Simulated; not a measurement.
Run on a (100) slab of CuCl (cut from a parent of space group no. 216; 8 atoms in the cell): self-consistent single point.

Level of theory: PBE (plane waves, PAW).

```
CELL_PARAMETERS angstrom
      3.80862     0.00000     0.00000
     -3.80862     3.80862     0.00000
      0.00000     0.00000    19.46750
ATOMIC_POSITIONS crystal
  Cl 0.50000 0.00000 0.25684
  Cl 0.50000 0.50000 0.39579
  Cl 0.50000 0.00000 0.53474
  Cl 0.50000 0.50000 0.67369
  Cu 0.00000 0.00000 0.46526
  Cu 0.00000 0.50000 0.32631
  Cu 0.00000 0.00000 0.74316
  Cu 0.00000 0.50000 0.60421
```

Reference input (self-consistent single point, DFT, PBE, plane waves, default PAW files): basis.ecutwfc = 420 eV; kpoints.mp_grid.grid = 7 7 1; hamiltonian.xc = pbe; hamiltonian.pseudopotentials = {kind: paw}, with the files named one by one; scf.occupations.method = methfessel_paxton; scf.occupations.width = 0.1 eV; efield.axis = 3; efield.dipole_correction = true. This run's input differs from it in these lines:

Input:
```diff
@@ -18,3 +18,3 @@
 kpoints:
-  mp_grid: { grid: [7, 7, 1] }
+  mp_grid: { grid: [6, 6, 1], shift: [0.5, 0.5, 0.0] }
 hamiltonian:
```

Output (repeated stretches shortened):

```
SCF iter   1: F=—  HF=-30819.989845 eV  |F-HF|=—  |Δ(HF+E_count)|=         —  Δρ=9.01e-3  dr2=6.24e-1  ethr=1.77e-3  p=0.281 e·Å  D=1.80e-1 V/Å  ΔV_dip=-3.50 eV  dr2_dipole=4.34e-1  V_vac-E_F(+/−)=3.73/7.24 eV  ⟨swp⟩=7.2  Hψ=3191  notcnv=0  defer=20
all-band conjugate gradients solve this SCF's bands
efield: sawtooth ramp at fractional position 0.9500 (placed from the atoms, in the widest stretch of the axis that holds none …
   [... lines left out ...]
WARN: efield: at this solve's end the planar-averaged density reaches 4.63e-4 e/Å³ inside the ramp window [0.8986, 0.1014] (bound 1e-5 e/Å³) …
SCF 1 converged in 14 iterations: F = -30819.970357 eV  dr2 = 5.79e-8
Stability not checked (fill_not_monotonic)
Free energy (F): -30819.970357 eV
Internal energy: -30819.971761 eV  (E = F + TS)
E sigma→0 (E₀):  -30819.970708 eV
Entropy (-TS):   0.001404 eV (0.176 meV/atom)
Fermi energy:    1.709263 eV
Dipole field:    D = 0.175925 V/Å  (p = 0.274544 e·Å, saw-weighted, corrected)
Work function:   Φ+ = withheld (plateau slope 4.4e-2 eV/Å)   Φ− = 7.1922 eV
Levels:          The Fermi level and band energies are counted from a zero that moves with the ramp; work functions are not
   [... lines left out ...]
  atom   2  Cl     0.00000000     0.00000000     0.47465566
  atom   3  Cl     0.00000000     0.00000000     0.16482079
  atom   4  Cl     0.00000000     0.00000000     0.50882881
  atom   5  Cu    -0.00000000     0.00000000    -0.28297169
  atom   6  Cu    -0.00000000     0.00000000    -1.23694963
  atom   7  Cu    -0.00000000     0.00000000    -0.35337178
  atom   8  Cu    -0.00000000     0.00000000    -0.13893424
```

The run converged in 14 iterations. Against the reference run the free energy stays essentially unchanged (within 1 meV/atom) and the largest force goes from 1.212 to 1.237 eV/Å.

The starting cell has typed, rounded lattice constants, without a prior relaxation at this level. The slab is cut from that crystal, and its faces are unrelaxed. Its lattice was rescaled in the plane by a random factor within 2.5 % of one. Spin polarisation is off, so a magnetic state, if there is one, cannot be reached. Forces in this geometry exceed 1 eV/Å.
